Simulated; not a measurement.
A 95-atom cell of Pb on the Zn site + O vacancy in wurtzite ZnO, charge +2, off equilibrium (a step of a relaxation). These are PBE, PAW (plane waves to 420 eV) values and carry that method's errors. 2×2×2 shifted k-points, no spin polarisation. The relaxation began from the geometry relaxed at the charge before, with small random moves.

```
95
Lattice="9.838 0.000 0.000 0.000 11.360 0.000 0.000 0.000 10.588" Properties=species:S:1:pos:R:3 pbc="T T T"
Pb     0.022     1.896     5.766
Zn     0.007     3.783     2.616
Zn     1.625     0.948     2.623
Zn     1.691     4.781     5.223
O      0.003     1.893     1.974
O     -0.013     3.808     4.649
O      1.667     0.938     4.623
O      1.643     4.736     2.021
Zn     0.000     1.898    10.572
Zn     0.002     4.209     8.087
Zn     1.972     0.721     8.103
Zn     1.675     4.756    10.622
O      0.000     3.802     9.961
O      1.646     0.940     9.962
O      1.640     4.731     7.274
Zn     0.000     7.575     5.280
Zn     0.005     9.457     2.639
Zn     1.645     6.646     2.621
Zn     1.675    10.346     5.260
O      0.000     7.577     1.979
O     -0.001     9.470     4.645
O      1.641     6.651     4.626
O      1.641    10.415     2.020
Zn     0.005     7.564    10.570
Zn     0.006     9.444     7.946
Zn     1.671     6.680     7.925
Zn     1.636    10.369    10.621
O      0.003     7.568     7.282
O      0.002     9.472     9.935
O      1.643     6.619     9.922
O      1.652    10.377     7.270
Zn     3.315     1.873     5.239
Zn     3.295     3.791     2.641
Zn     4.917     0.928     2.626
Zn     4.917     4.739     5.279
O      3.281     1.893     2.019
O      3.279     3.784     4.646
O      4.922     0.934     4.636
O      4.920     4.730     1.989
Zn     3.305     1.919    10.624
Zn     3.291     3.798     7.946
Zn     4.927     0.957     7.925
Zn     4.922     4.745    10.579
O      3.249     1.909     7.263
O      3.277     3.788     9.938
O      4.920     0.957     9.921
O      4.919     4.710     7.282
Zn     3.297     7.565     5.251
Zn     3.294     9.463     2.615
Zn     4.918     6.627     2.613
Zn     4.922    10.400     5.276
O      3.283     7.576     1.976
O      3.302     9.459     4.625
O      4.922     6.613     4.616
O      4.923    10.412     1.971
Zn     3.285     7.576    10.566
Zn     3.315     9.419     7.923
Zn     4.925     6.603     7.926
Zn     4.924    10.415    10.563
O      3.300     7.561     7.256
O      3.275     9.476     9.918
O      4.923     6.628     9.922
O      4.922    10.429     7.284
Zn     6.539     1.914     5.255
Zn     6.554     3.796     2.634
Zn     8.211     0.951     2.612
Zn     8.164     4.771     5.221
O      6.563     1.895     2.018
O      6.568     3.787     4.649
O      8.192     0.918     4.648
O      8.201     4.738     2.017
Zn     6.532     1.919    10.625
Zn     6.550     3.807     7.953
Zn     7.860     0.706     8.090
Zn     8.167     4.755    10.626
O      6.562     1.889     7.263
O      6.562     3.783     9.941
O      8.192     0.944     9.962
O      8.195     4.756     7.276
Zn     6.548     7.568     5.250
Zn     6.547     9.462     2.617
Zn     8.201     6.648     2.616
Zn     8.176    10.375     5.260
O      6.564     7.574     1.974
O      6.543     9.458     4.623
O      8.205     6.651     4.627
O      8.204    10.415     2.015
Zn     6.560     7.578    10.566
Zn     6.526     9.417     7.916
Zn     8.173     6.667     7.919
Zn     8.205    10.374    10.621
O      6.541     7.564     7.254
O      6.570     9.475     9.915
O      8.197     6.621     9.918
O      8.183    10.382     7.261
```

Q: Which atoms (counted from 1) feel the largest forces, and how much energy is released by the end of this relaxation?

A: 
```
atom     Fx     Fy     Fz  size (eV/Å)
----  -----  -----  -----  -----------
O15    0.21   0.10  -0.20         0.30
Zn67   0.07   0.20   0.21         0.30
O79   -0.16  -0.19  -0.17         0.30
Zn83  -0.03  -0.19  -0.20         0.28
Zn4   -0.19   0.03   0.19         0.27
O76    0.16   0.12   0.15         0.25
O95    0.23  -0.07   0.09         0.25
O6     0.20   0.06  -0.15         0.25
Zn74  -0.10   0.21   0.04         0.24
O7    -0.06  -0.21   0.10         0.24
Pb1   -0.10  -0.04   0.21         0.24
Zn32   0.08   0.22   0.04         0.24
Zn64  -0.11  -0.17  -0.12         0.23
O70   -0.04   0.18  -0.12         0.22
Zn11   0.12   0.06  -0.17         0.21
Zn19  -0.11   0.06  -0.16         0.21
O44    0.08  -0.17   0.07         0.20
Zn42  -0.18   0.00  -0.02         0.19
```
Relaxation lowers the energy by 0.052 eV.
